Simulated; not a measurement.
**Li2S: strain along the normal**

Li2S (antifluorite, Fm-3m, 15.479 Å³/atom at rest) under an equal strain ε in the (111) plane with the normal axis free, as in a coherent film. PBE in a plane-wave DFT program (PAW, default set), 420 eV, 10×10×10 Γ-centred mesh, Fermi-Dirac smearing 0.05 eV; ions are relaxed within the symmetry of each cell.

Here s stands for strain and y for normal strain.

```csv
strain (%),normal strain (%)
-1.25,0.55
-0.83,0.36
-0.42,0.19
0.00,0.00
0.42,-0.19
0.83,-0.35
1.25,-0.53
2.50,?
```

Using a straight line, estimate the missing y at s = 2.50 from the other rows, showing the fit.

Means: s 0, y 0.004. About the means, the sum of products is -2.0989 and the sum of squares of s is 4.8556; the slope is their ratio. Least squares gives y = 0.004 - 0.4323·s. Residuals (row less fit): 0.006, -0.003, 0.004, -0.004, -0.012, 0.005, 0.006; standard error 0.008 (degrees of freedom: 5). The slope, about -0.43, is the elastic response of the normal axis. At the withheld row, y = 0.004 - 0.4323 × 2.50 = -1.077%. The calculation gives -1.05%, 0.027% above the prediction (1.7 % of the range of y in the table). The row lies outside the fitted rows, so this is an extrapolation. From the scatter of the fitted rows alone, a prediction at this place has a standard error of 0.012%, so the miss is 2.2 times that.

The slope changes slightly along the series: the normal axis shrinks a little less per unit of strain under tension, which a straight line leaves out. Rows are the converged runs of the series near zero and its far end; series whose fitted rows scatter by over a few per cent of the range, as at a crossing or softening among them, aren't shown in this form. Most that stay on the fit to the last digits aren't either.
